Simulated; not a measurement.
**Response to strain in Na3Sb**

Take Na3Sb (space group P6_3/mmc, No. 194) as the base.

```xyz
8
Lattice="5.3122 0.0000 0.0000 -2.6561 4.6005 0.0000 0.0000 0.0000 9.4529" Properties=species:S:1:pos:R:3 pbc="T T T"
Sb     0.0000     3.0670     2.3632
Sb     2.6561     1.5335     7.0896
Na     0.0000     0.0000     2.3632
Na     0.0000     0.0000     7.0896
Na     0.0000     3.0670     5.5057
Na     2.6561     1.5335     0.7792
Na     0.0000     3.0670     8.6736
Na     2.6561     1.5335     3.9472
```

Cartesian axes are those of the cell as printed.

Strains are applied to the cell and any free atomic positions relax.

Method: PBEsol (PAW, without spin-orbit coupling).

```tsv
change	largest internal atomic displacement	band gap	electron mass	volume per atom
base	–	0.43 eV	0.076 mₑ along c, 0.061 mₑ across (at Γ)	28.88 Å³
uniaxial strain ε_xx = +0.75 %	…	…	0.074 mₑ along z, 0.060 mₑ across (at Γ)	29.09 Å³
uniaxial strain ε_xx = +1.50 %	…	…	0.059 mₑ along x, 0.056 mₑ along y, 0.073 mₑ along z (at Γ)	29.31 Å³
uniaxial strain ε_xx = +2.25 %	0.032 Å	0.36 eV	0.058 mₑ along x, 0.054 mₑ along y, 0.072 mₑ along z (at Γ)	29.53 Å³
uniaxial strain ε_xx = +3.00 %	0.043 Å	0.34 eV	0.057 mₑ along x, 0.052 mₑ along y, 0.070 mₑ along z (at Γ)	29.74 Å³
```

Q: Complete the table.

A: 
- uniaxial strain ε_xx = +0.75 %, largest internal atomic displacement: 0.011 Å
- uniaxial strain ε_xx = +0.75 %, band gap: 0.41 eV
- uniaxial strain ε_xx = +1.50 %, largest internal atomic displacement: 0.021 Å
- uniaxial strain ε_xx = +1.50 %, band gap: 0.38 eV

With Sb present, leaving out spin-orbit coupling can change the band edges. Masses are band curvatures over ±0.01 Å⁻¹ around the edge. No phonon test of stability was made.
